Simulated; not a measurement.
A bare Be wire along [11-20], 9 atoms a period, relaxed period 2.198 Å, atoms relaxed at each strain.

```
strain  energy (meV a period)  axial force (nN)
------  ---------------------  ----------------
-0.015                  +16.3             -1.67
+0.015                  +14.5             +1.37
```

The numbers are results of PBE (plane waves to 420 eV, PAW), not measurements. Mesh 1×1×28. No spin polarisation. It repeats along c; a and b span vacuum. An idealised model, cut from the hcp lattice; on relaxing it left hcp packing for a nearly four-fold cross-section, so the stiffness is that of a reconstructed wire. Only distortions within the start's symmetry and period were free. Buckling under compression is shut out by symmetry and the short period. Energies are free energies at a Fermi–Dirac width of 0.05 eV, from the unstrained cell.

Largest distance between nuclei across the axis 4.8 Å.

Work out the axial stiffness dF/dε in two ways, and what it means for a modulus.

From the forces: (+1.37 − (-1.67))/0.030 = 101 nN. From the energies: (E₊ + E₋)/(ε² c) = 0.0308 eV/(0.015² × 2.198 Å) = 62.3 eV/Å = 100 nN. The two agree to within 2 %. A modulus needs an area, which is a convention at this size: a disc as wide as the nuclei (4.8 Å) gives 558 GPa, one 2.5 Å wider 241 GPa.
